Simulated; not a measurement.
zinc blende CdSe, (110) cell, strained to MgTe (CdSe held in this type, which need not be the stable form; held in plane at the lattice of MgTe): strain +5.07 and +5.07 % in plane, -4.01 % along the normal after relaxing.

```yaml
crystal:
  lattice:
    - [4.60327, 0.00000, 0.00000]
    - [0.00000, 6.51000, 0.00000]
    - [0.00000, 0.00000, 4.20543]
  atoms:
    - { symbol: Cd, position: [0.00000, 0.00683, 0.00000] }
    - { symbol: Se, position: [0.50000, 0.24317, 0.00000] }
    - { symbol: Cd, position: [0.50000, 0.50683, 0.50000] }
    - { symbol: Se, position: [0.00000, 0.74317, 0.50000] }
```

Values marked by level come from PBE (plane waves to 420 eV, PAW); r2SCAN (plane waves to 500 eV, PAW); PBE with spin-orbit coupling (plane waves to 420 eV, PAW); HSE06 (plane waves to 420 eV, PAW). Geometries and values that name no level are of the first. Values not marked SOC have no spin–orbit coupling; PBE gaps are too small against experiment. Its k-point mesh 7×5×7, Fermi–Dirac width 0.01 eV. HSE06 ran on meshes of its own (4×3×5); its edges and gaps are taken over the mesh and over extra points off it, mostly where PBE has its edges.

All levels ran on one geometry.

```
level     mesh  gap (eV)  valence edge over the mean potential (eV)  conduction edge (eV)
-------  -----  --------  -----------------------------------------  --------------------
PBE      7×5×7      0.12                                       0.18                  0.31
r2SCAN   7×5×7      0.55                                      -0.10                  0.45
HSE06    4×3×5       [?]                                        [?]                   [?]
PBE+SOC  7×5×7      0.07                                          –                     –
```

Question: What belongs in the gaps?

Answer: 
- HSE06, gap (eV): 0.97
- HSE06, valence edge over the mean potential (eV): -0.36
- HSE06, conduction edge (eV): 0.61
